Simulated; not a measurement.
Here is the system:

```yaml
crystal:
  lattice:
    - [0.00000, 2.02262, 2.02262]
    - [2.02262, 0.00000, 2.02262]
    - [2.02262, 2.02262, 0.00000]
  atoms:
    - { symbol: N, position: [0.00000, 0.00000, 0.00000] }
    - { symbol: Al, position: [0.50000, 0.50000, 0.50000] }
```

No spin polarisation.

Computed with Kohn–Sham DFT with the PBEsol functional, run with PAW and 420 eV plane waves, no spin-orbit coupling. Settings: 14×14×14 k-points, 0.05 eV Fermi–Dirac smearing.

Task: Predict the band gap, gap character, hole mass and space group.

Result: 
- Band gap = 4.55 eV
- Gap character = indirect, Γ → X
- Hole mass (degenerate bands, along [100]) = 0.33, 0.91, 0.91 mₑ (at Γ)
- Space group = Fm-3m (No. 225)

Effective masses come from finite differences of ±0.01 Å⁻¹. No phonon test of stability was made. The cell was made from NbN by this change: Nb → Al; the result is a model cell, its experimental status unchecked. This is not the structure that AlN has at room temperature and ambient pressure.
